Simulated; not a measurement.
Starting structure for a constructed model of the (100) surface of fcc Rh, a layer of Ti in place of the second plane (bottom of the slab: a bare face, its two planes held).

```
CELL_PARAMETERS angstrom
      2.70822     0.00000     0.00000
      0.00000     2.70822     0.00000
      0.00000     0.00000    26.00000
ATOMIC_POSITIONS crystal
  Rh 0.50000 0.50000 0.31171
  Rh 0.00000 0.00000 0.38537
  Rh 0.50000 0.50000 0.45902
  Rh 0.00000 0.00000 0.53267
  Ti 0.50000 0.50000 0.61048
  Rh 0.00000 0.00000 0.68829
```

The numbers are results of PBE (plane waves to 420 eV, PAW), not measurements.

Slab: 6 atoms, 9.8 Å thick at the start (thin: gaps and levels are the slab's own); k 14x14x1, smearing 0.1 eV, dipole-corrected; 2 atoms held, the rest relaxed; held to the start's symmetry, so lower structures may exist; no spin, no spin-orbit, no U. Held atoms (counted from 1): 1, 2.

Which atoms move most when this structure relaxes, how far, and what energy is gained?

the energy falls by 0.20 eV. It is one candidate, not shown to be the stable structure of the face. Moves over a fifth of the largest (Å, atoms counted from 1):

```tsv
atom	Δx	Δy	Δz
Rh6	0.00	0.00	-0.31
Ti5	0.00	0.00	-0.06
```

Path of the relaxation:

| step | E − E_final (eV) | largest force component (eV/Å) |
|---|---|---|
| 1 | 0.202 | 1.215 |
| 2 | 0.014 | 0.165 |
| 3 | 0.002 | 0.107 |
| 4 | 0.000 | 0.007 |
| 5 | 0.000 | 0.006 |
